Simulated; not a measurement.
A computed series for Be: response to strain

Start from Be in the hcp (Mg type) structure (space group P6_3/mmc, No. 194; a = 2.255 Å, c = 3.558 Å; relaxed with 0.1 eV smearing). Axes: x lies along a and z along c of the hexagonal cell.

Strains are applied to the cell and any free atomic positions relax.

The values are results of Kohn–Sham DFT with the PBEsol functional, run with PAW and 420 eV plane waves, spin-orbit coupling left out, not measurements.

Candidates:
(a) uniaxial strain ε_zz = +3.00 %
(b) uniaxial strain ε_zz = +1.00 %
(c) uniaxial strain ε_zz = −1.50 %

Notes on the quantities. energy relative to the base: free energy F.

Problem. Order them by energy relative to the base, lowest first.

Solution. (b) uniaxial strain ε_zz = +1.00 % (+0.9 meV/atom), (c) uniaxial strain ε_zz = −1.50 % (+2.2 meV/atom), (a) uniaxial strain ε_zz = +3.00 % (+8.1 meV/atom)

No phonon test of stability was made.
